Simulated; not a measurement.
Start of a relaxation of Ti(Si,Ge)2 alloy cell Ti2Ge3Si (TiSi2 (C54) type start), prepared with a machine-learned potential:

```xyz
48
Lattice="9.9959 -0.0004 -0.0015 2.4980 8.5551 4.4174 2.4986 -8.5540 4.4149" Properties=species:S:1:pos:R:3 pbc="T T T"
Ti     7.5162    -0.0173    -0.0086
Ti     7.4877     4.2824     4.4246
Ti     2.4921    -0.0119     0.0056
Ti     7.5053    -4.2635     4.4145
Ti    10.0283     0.0342     4.4092
Ti     2.5053     4.2694     4.3980
Ti     2.5003    -4.2535     4.4021
Ti     4.9644     0.0235     4.4115
Ti     8.7793     2.1422     2.2063
Ti     6.2293    -2.1362     2.2011
Ti     3.7343     2.1309     2.2045
Ti     8.7222    -2.1434     6.6250
Ti    11.2917     2.1424     6.6189
Ti     1.2970    -2.1227     2.2077
Ti     3.7497    -2.1459     6.6274
Ti     6.2091     2.1656     6.6117
Ge     9.9914    -5.6852     4.4483
Ge     7.4614     7.1437     4.4480
Ge     4.9754    -5.7380     4.4056
Ge     7.5072    -1.3953     4.4034
Ge    10.0391     2.8553     4.4210
Ge     2.4833     7.0890     4.4263
Ge     2.5256    -1.3432     4.4017
Si     4.8944     2.7801     4.4333
Si     9.9532     5.7155     4.4079
Ge     7.4369     1.4800     4.3923
Ge     4.9948     5.5807     4.4160
Ge     7.4939    -7.1192     4.3915
Ge     9.9973    -2.8562     4.4020
Si     2.5857     1.4927     4.4395
Ge     2.4959    -7.1894     4.4112
Ge     5.0070    -2.8947     4.4220
Ge    11.2794    -0.6792     6.6222
Ge     6.1547     3.5529     2.2685
Ge     6.2025    -0.7249     6.6244
Ge     8.7092     3.5804     6.6293
Ge     8.8044    -0.6597     2.2095
Ge     1.2638     3.5268     2.1982
Ge     3.7885     3.5232     6.6021
Si     3.6946    -0.7131     2.2169
Ge    11.2669    -3.5267     6.6547
Ge     6.2032     0.6799     2.1879
Si     6.2671    -3.5893     6.6187
Ge     8.7231     0.7123     6.6039
Ge     8.7023    -3.5295     2.1486
Si     1.4381     0.6410     2.2974
Si     3.7316     0.7066     6.5974
Si     3.7636    -3.4956     2.2068
```

These are PBE (plane waves to 420 eV, PAW) values and carry that method's errors. No spin–orbit coupling; the runs are not spin-polarised. Its k-point mesh 4×4×4, Fermi–Dirac width 0.05 eV.

Held fixed: nothing of the cell; free forces relaxed under 0.03 eV/Å.

What does it relax into, and how much energy is released?

The energy falls by 0.224 eV, and the end has space group P1.

```xyz
48
Lattice="9.9965 -0.0011 -0.0027 2.4971 8.5685 4.3846 2.4989 -8.5690 4.3846" Properties=species:S:1:pos:R:3 pbc="T T T"
Ti     7.5143    -0.0188    -0.0197
Ti     7.4790     4.2936     4.4070
Ti     2.4950    -0.0175     0.0343
Ti     7.4915    -4.2729     4.3983
Ti    10.0270     0.0259     4.3719
Ti     2.5098     4.2583     4.3622
Ti     2.5105    -4.2751     4.3699
Ti     4.9627     0.0301     4.3789
Ti     8.7681     2.1349     2.1950
Ti     6.2328    -2.1506     2.1732
Ti     3.7349     2.1256     2.2186
Ti     8.7264    -2.1570     6.5714
Ti    11.2740     2.1314     6.5602
Ti     1.2879    -2.1196     2.1944
Ti     3.7420    -2.1354     6.5977
Ti     6.2167     2.1655     6.5538
Ge    10.0035    -5.7175     4.3914
Ge     7.4748     7.1261     4.3967
Ge     4.9917    -5.7374     4.3792
Ge     7.4909    -1.4351     4.3750
Ge    10.0211     2.8478     4.3833
Ge     2.4850     7.0947     4.3977
Ge     2.5348    -1.3944     4.3675
Si     4.9560     2.8262     4.3857
Si     9.9874     5.7235     4.3848
Ge     7.4606     1.4718     4.3671
Ge     4.9903     5.6599     4.3801
Ge     7.4942    -7.1208     4.3753
Ge    10.0056    -2.8411     4.3778
Si     2.5259     1.4192     4.3944
Ge     2.5102    -7.1775     4.3884
Ge     4.9974    -2.8681     4.3899
Ge    11.2589    -0.6952     6.5690
Ge     6.1944     3.5771     2.2337
Ge     6.2094    -0.7092     6.5821
Ge     8.7270     3.6001     6.5802
Ge     8.7832    -0.6716     2.1915
Ge     1.2642     3.5686     2.1820
Ge     3.7901     3.5660     6.5475
Si     3.7360    -0.7361     2.1936
Ge    11.2660    -3.5808     6.6072
Ge     6.2234     0.6676     2.1736
Si     6.2415    -3.5709     6.5739
Ge     8.7224     0.6916     6.5675
Ge     8.7305    -3.5783     2.1572
Si     1.3285     0.7200     2.2413
Si     3.7199     0.7427     6.5488
Si     3.7460    -3.5190     2.1941
```
